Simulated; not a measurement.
# Formation enthalpy of some intermetallic compounds

Method: revPBE in the unnamed code (plane waves, PAW). References are measured values at room or unstated temperature, uncorrected unless marked, so that the deviations hold thermal and zero-point effects besides the level's error.

Values in eV/atom.

| solid | reference | revPBE | deviation (eV/atom) |
|---|---|---|---|
| ZrAl3 (I4/mmm, No. 139) | -0.502 | -0.483 | +0.019 |
| L1₀ (CuAu-type) CuAu | -0.093 | -0.053 | +0.040 |
| TiAl3 (I4/mmm, No. 139) | -0.379 | -0.392 | -0.013 |
| L1₀ (CuAu-type) TiAl | -0.38 | -0.401 | -0.021 |
| CsCl-type TiCo | -0.428 | -0.358 | +0.070 |
| CsCl-type NiAl | -0.640 | -0.641 | -0.001 |
| CsCl-type CoAl | -0.537 | -0.568 | -0.031 |
| CsCl-type FeAl | -0.260 | -0.268 | -0.008 |

Over these 8 solids the mean deviation is +0.007 eV/atom, the mean absolute deviation 0.025 eV/atom (median 0.020 eV/atom), and the worst case CsCl-type TiCo at +0.070 eV/atom; the value is below the reference in 5 of 8 cases.

Spin–orbit coupling is left out, also for the solids with elements from indium on (L1₀ (CuAu-type) CuAu); its size isn't shown.

Formation is from the elements' reference phases, gases as molecules.

Differences are worked out from the printed values.

Each level is taken at its own relaxed cell. The unnamed code's density-functional and Hartree–Fock values are scalar-relativistic unless marked +SOC, with PAW data made under PBE.

The unnamed code's runs of these compounds have no spin polarisation, while the elemental reference hcp Co is ferromagnetic. Semilocal functionals tend to make CsCl-type FeAl ferromagnetic, so its value here is that of the non-magnetic state, and a magnetic one may lie lower; its small deviation is no test of the level's ground state.

Not in this set, of the intermetallic compounds with a reference value in our tables and a result at some level: 159 for no value at revPBE (not run, a failed fit, an unstable or unbound cell, or a value held back for tests); 67 for a reference of another kind, counted apart; 1 for a run that ended without the magnetic order (revPBE). These can be a level's best or worst cases. At least 24 more with a reference value are held back for tests. Solids without a released value at any level aren't counted. Sums of energies from LAMMPS, tight-binding programs and other DFT programs aren't taken. Layered and molecular crystals are counted apart.

References as tabulated in Wang et al. (2021), doi:10.1038/s41598-021-94550-5; Nepal et al. (2019), arXiv:1905.09348; Zope and Mishin (2003), arXiv:cond-mat/0306298.

The unnamed code is a program for electronic structure.
